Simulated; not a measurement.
We look at the formation energy of PtC (zinc blende, F-43m) from the elements. Reaction: C (graphite) + Pt (fcc) → PtC (zinc blende). The sign is products less reactants. The value is per atom of the solid.

PtC (zinc blende, F-43m), 2 atoms in the cell; this is a structure built by hand that this text hasn't matched to a measured one, k-point mesh 12×12×12 on the run's own vectors.
```
PtC
1.0
    0.00000     2.34220     2.34220
    2.34220     0.00000     2.34220
    2.34220     2.34220     0.00000
Pt C
1 1
Direct
  0.00000   0.00000   0.00000
  0.25000   0.25000   0.25000
```

C (graphite, P6₃/mmc), 4 atoms in the cell, k-point mesh 18×18×6 on the run's own vectors. Conventional cell: a = 2.465 Å, b = 2.465 Å, c = 6.742 Å, α = 90.00°, β = 90.00°, γ = 120.00°.

Pt (fcc, Fm-3m), 1 atom in the cell, k-point mesh 26×26×26 on the run's own vectors. Conventional cell: a = b = c = 3.9302 Å, α = β = γ = 90.00°.

Plane-wave PAW calculations with the program, its default PAW set, cutoff 420 eV, 500 eV for r2SCAN. The structures are at rest with PBE+D3(BJ); other levels are single points on them. Neutral cells; Fermi-Dirac smearing of at most 0.10 eV in the solids, energies taken to zero width. The lattices are those relaxed with PBE+D3(BJ), so at other levels the solids can be strained, which adds to the spread. A dispersion term (D3(BJ), or D4 for r2SCAN) was computed beside these levels and is taken off wherever the name lacks it. Nuclei at rest; no vibrational terms. Spin-orbit coupling is left out.

What value does r2SCAN+D4 give?

0.91 eV/atom, for C (graphite) + Pt (fcc) → PtC (zinc blende).

What do the other levels give, and how wide is the spread?


| Level | value (eV/atom) | less r2SCAN+D4 |
|---|---|---|
| PBE+D3(BJ) | 0.95 | 0.04 |
| r2SCAN | 0.89 | -0.02 |

The levels span 0.06 eV/atom, from r2SCAN (0.89) to PBE+D3(BJ) (0.95).
